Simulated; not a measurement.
Data:

```
AlN
1.0
    3.13422     0.00000     0.00000
    1.56711     2.71431     0.00000
    1.56711    -0.90477     2.51588
Al N
1 1
Cartesian
  0.00000   0.00000  -0.00587
  3.13422   0.00000   1.89277
```

No spin polarisation.

All numbers come from PBEsol, PAW, 420 eV (no SOC). Γ-centred 13×13×13 mesh, Fermi–Dirac width 0.05 eV.

Predict the pressure (mean of the normal stresses, compression positive).

-3.90 GPa.

Estimate the gap character.

Indirect, Γ → F.

Predict the band gap.

3.09 eV.

The cells carry an imposed strain or load. No phonon test of stability was made. The cell was made from AlN in the zinc blende structure (space group F-43m, No. 216) by this change: biaxial strain +1.25 %, plane normal [111], relaxed out of plane. This is not the structure that AlN has at room temperature and ambient pressure.
